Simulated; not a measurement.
Take InP in the zinc blende structure (space group F-43m, No. 216) as the base.

```yaml
crystal:
  lattice:
    - [0.00000, 2.95351, 2.95351]
    - [2.95351, 0.00000, 2.95351]
    - [2.95351, 2.95351, 0.00000]
  atoms:
    - { symbol: P, position: [0.75000, 0.75000, 0.75000] }
    - { symbol: In, position: [0.00000, 0.00000, 0.00000] }
```

Cartesian axes are those of the cell as printed. Under biaxial strain the cell is relaxed along the plane normal; under uniaxial strain the other cell strains are held at zero.

Level of theory: Kohn–Sham DFT with the r2SCAN functional, run with PAW and 500 eV plane waves, no spin-orbit coupling.

One change was made to it. Results:

| quantity | base | after |
|---|---|---|
| shortest interatomic distance | 2.558 Å | 2.546 Å |
| band gap | 1.03 eV | 0.91 eV |
| energy relative to the base (free energy F) | 0 meV/atom | +5.5 meV/atom |

### Question
Which of these changes matches the shifts?
A. biaxial strain −1.22 %, plane normal [001]
B. strain tensor (xx, yy, zz, yz, xz, xy) = (+1.98, −1.28, −1.30, +1.11, +0.64, +0.30) %
C. uniaxial strain ε_xx = +1.56 %
D. biaxial strain −2.22 %, plane normal [001]
E. isotropic strain +0.69 %

### Answer
B, strain tensor (xx, yy, zz, yz, xz, xy) = (+1.98, −1.28, −1.30, +1.11, +0.64, +0.30) %. For comparison, the band gap in the other runs: biaxial strain −2.22 %, plane normal [001] gives 1.06 eV; uniaxial strain ε_xx = +1.56 % gives 0.91 eV; biaxial strain −1.22 %, plane normal [001] gives 1.05 eV; isotropic strain +0.69 % gives 0.91 eV.

Relaxations keep the symmetry of their start, so a distortion to a lower symmetry or another phase is not found.
